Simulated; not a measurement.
The parent structure is InAs in the zinc blende structure (space group F-43m, No. 216; a = 6.087 Å).

Now apply this change: every In is replaced by Al; the structure is relaxed again.

Levels (PAW, earlier PAW set): PBEsol (420 eV, spin-orbit coupling left out); r2SCAN (500 eV, no spin-orbit coupling); HSE06 (420 eV, no spin-orbit coupling); PBEsol+SOC (420 eV, spin-orbit coupling included); HSE06+SOC (420 eV, with spin-orbit coupling).

At the geometry relaxed with PBEsol, these levels gave the following band gaps, in shuffled order: (a) 1.25 eV, (b) 1.34 eV, (c) 2.09 eV, (d) 1.81 eV, (e) 1.99 eV.

Q: Match each gap to its level.

A: (a) PBEsol+SOC; (b) PBEsol; (c) HSE06; (d) r2SCAN; (e) HSE06+SOC.

Single points use the geometry relaxed with PBEsol. HSE06 was sampled on its mesh, a few special points and the semilocal edge points, so its gap is an upper bound. The spin-orbit shifts are approximate. No phonon test of stability was made. The runs without spin-orbit coupling are not spin-polarised.
